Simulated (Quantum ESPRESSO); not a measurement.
## One base run on Mg₂Ti (Pmmn, 12 atoms in the cell) and variants with one or two settings moved

```
CELL_PARAMETERS angstrom
      4.97042     0.00000     0.00000
      0.00000     9.17846     0.00000
      0.00000     0.00000     5.46516
ATOMIC_POSITIONS crystal
  Mg 0.00000 0.00000 0.58876
  Mg 0.50000 0.50000 0.41124
  Mg 0.00000 0.32828 0.59001
  Mg 0.00000 0.67172 0.59001
  Mg 0.50000 0.17172 0.40999
  Mg 0.50000 0.82828 0.40999
  Mg 0.00000 0.50000 0.07353
  Mg 0.50000 0.00000 0.92647
  Ti 0.00000 0.16823 0.07568
  Ti 0.00000 0.83177 0.07568
  Ti 0.50000 0.33177 0.92432
  Ti 0.50000 0.66823 0.92432
```
Moments meant for the start (each program seeds them in its own way; μB, in the order of the atoms Mg Mg Mg Mg Mg Mg Mg Mg Ti Ti Ti Ti): 0.0 0.0 0.0 0.0 0.0 0.0 0.0 0.0 1.0 1.0 1.0 1.0.

Base run A: Quantum ESPRESSO 7.5 with LDA (PZ), GBRV 1.5 ultrasoft (LDA) pseudopotentials, self-consistent single point.

Its settings: ecutwfc = 50 Ry; ecutrho = 400 Ry; occupations = smearing; smearing = marzari-vanderbilt; degauss = 0.019992 Ry; nspin = 2; potentials = {Mg: mg_lda_v1.4.uspp.F.UPF, Ti: ti_lda_v1.4.uspp.F.UPF}; K_POINTS = automatic 4 2 4 1 1 1; conv_thr = 1e-11 Ry; mixing_beta = 0.3.

The starting cell comes from a database of computed structures (which also holds hypothetical and non-ambient phases and stackings), without a prior relaxation at this level. The magnetic order is the one reached from the typed start; others were not searched systematically. In the base run, with a pressure of about -4 GPa the cell is away from its equilibrium volume at this level. Without a gap this mesh is coarse (it stands for a supercell whose shortest vector is 18 Å).

ΔF is the free energy per atom less that of run A. 

Runs:
- B: conv_thr: 1e-11 Ry → 7.3e-12 Ry
- C: smearing: marzari-vanderbilt → fermi-dirac; degauss: 0.019992 Ry → 0.0147 Ry
- D: K_POINTS: automatic 4 2 4 1 1 1 → automatic 4 2 4 0 0 1
- E: ecutwfc: 50 Ry → 25 Ry; ecutrho: 400 Ry → 200 Ry
- F: nbnd: default (77) → 66, too few for 128 electrons with smearing and this net moment: the missing bands cap the moment, and the run's shifts are artefacts

| run | ΔF (meV/atom) | pressure (GPa) | largest force (eV/Å) | size of the net moment (μB/atom) | k-points |
|---|---|---|---|---|---|
| A | 0.00 | -4.27 | 0.175 | 0.41 | 4 |
| B | 0.00 | -4.27 | 0.175 | 0.41 | 4 |
| C | -82.9 | -4.17 | 0.167 | 0.00 | 4 |
| D | 5.1 | -4.18 | 0.177 | 0.45 | 12 |
| E | 740.2 | -40.68 | 0.170 | 0.41 | 4 |
| F | 4.9 | -4.53 | 0.198 | 0.29 | 4 |

Run E against A: The free energy rises by 740 meV/atom, the pressure goes from -4.27 to -40.68 GPa, the largest force hardly changes (0.175 to 0.170 eV/Å) and the size of the net moment stays at 0.41 μB/atom.

Run D against A: The free energy goes up by 5.1 meV/atom, the pressure stays near -4.18 GPa while the xx stress (positive for compression) goes from -5.49 to -4.97 GPa, the largest force hardly changes (0.175 to 0.177 eV/Å) and the size of the net moment goes from 0.41 to 0.45 μB/atom.

Run C lost its moments and ended non-magnetic. Its ΔF isn't the energy gained by losing them: the free energy holds the smearing's entropy term, which is much larger with Fermi-Dirac than with Marzari-Vanderbilt smearing.
